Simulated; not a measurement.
Take ZnSiP$_{2}$ in the chalcopyrite structure (space group I-42d, No. 122; a = 5.419 Å, c = 10.540 Å) as the base. Axes: x, y, z lie along a, b, c of the conventional cell.

Calculations: PBE, without spin-orbit coupling.

Base values:

| Quantity | Value |
|---|---|
| Shortest interatomic distance | 2.272 Å |
| Electron mass | 1.5 mₑ along c, 0.26 mₑ across (at Γ) |
| Valence-band top at Γ | 0.00, -0.13, -0.13 eV |
| Gap character | direct at Γ |

Perturbation: a pure shear with ε_xz = ε_zx = 0.0160, atoms relaxed at fixed cell.

Q: Estimate the effect on the shortest interatomic distance.

A: The shortest interatomic distance falls by 0.011 Å (2.272 Å → 2.261 Å).

Q: Predict the new stress.

A: The stress (xx, yy, zz, yz, xz, xy; compression positive) amounts to (0.05, 0.00, 0.04, 0.00, -2.23, 0.00) GPa.

Q: How does this affect the electron mass?

A: The electron mass changes from 1.5 mₑ along c, 0.26 mₑ across (at Γ) to 1.5 mₑ along z, 0.26 mₑ across (at Γ).

Q: How does this affect the valence-band top at Γ?

A: The valence-band top at Γ (three highest levels, from the VBM) becomes 0.00, -0.22, -0.29 eV (base: 0.00, -0.13, -0.13 eV).

Q: What happens to the gap character?

A: The gap character is still direct at Γ.

The cells carry an imposed strain or load. Effective masses come from finite differences of ±0.01 Å⁻¹. No phonon test of stability was made. Labels are those of the standard path for the cell's own space group.
